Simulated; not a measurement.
Consider PbTe in the rock salt structure (space group Fm-3m, No. 225; a = 6.442 Å).

Method: PBEsol/PAW, scalar-relativistic without spin-orbit coupling, earlier PAW set.

One change was made to it. Results:

The hole mass goes from 0.38 mₑ along k, 0.073 mₑ across (at L) to 0.30 mₑ along k, 0.057 mₑ across (at L); the valley order (the lowest conduction-band minima on the path, energy above the VBM, named in the base's zone) goes from L along ⟨111⟩ 0.65 eV; a point along ⟨110⟩, about 0.6 Å⁻¹ from Γ 1.25 eV; a point along ⟨100⟩, about 0.3 Å⁻¹ from Γ 1.71 eV to L along ⟨111⟩ 0.51 eV; a point along ⟨110⟩, about 0.5 Å⁻¹ from Γ 1.17 eV; a point along ⟨100⟩, about 0.3 Å⁻¹ from Γ 1.70 eV; the electron mass goes from 0.26 mₑ along k, 0.098 mₑ across (at L) to 0.22 mₑ along k, 0.096 mₑ across (at L); the lattice parameter a falls by 12.4 pm, from 644.2 pm to 631.8 pm.

**Question.** Which of these changes matches the shifts?
A. pressure 1.5 GPa
B. pressure 7.5 GPa
C. pressure 3 GPa

**Answer.** C, pressure 3 GPa. For comparison, the valley order in the other runs: pressure 1.5 GPa gives L along ⟨111⟩ 0.58 eV; a point along ⟨110⟩, about 0.6 Å⁻¹ from Γ 1.21 eV; a point along ⟨100⟩, about 0.4 Å⁻¹ from Γ 1.74 eV; pressure 7.5 GPa gives L along ⟨111⟩ 0.33 eV; a point along ⟨110⟩, about 0.5 Å⁻¹ from Γ 1.04 eV; a point along ⟨100⟩, about 0.3 Å⁻¹ from Γ 1.58 eV.

Spin-orbit coupling, missing from the scalar runs, can matter with Pb and Te. The levels and masses belong to the bands next to the band gap. Load acts through the strain it causes; cell and atoms are relaxed under it. Masses are band curvatures over ±0.01 Å⁻¹ around the edge. Along k means along the line from Γ to the band edge. Whether these cells are dynamically stable was not tested. No other phases were tried under pressure.
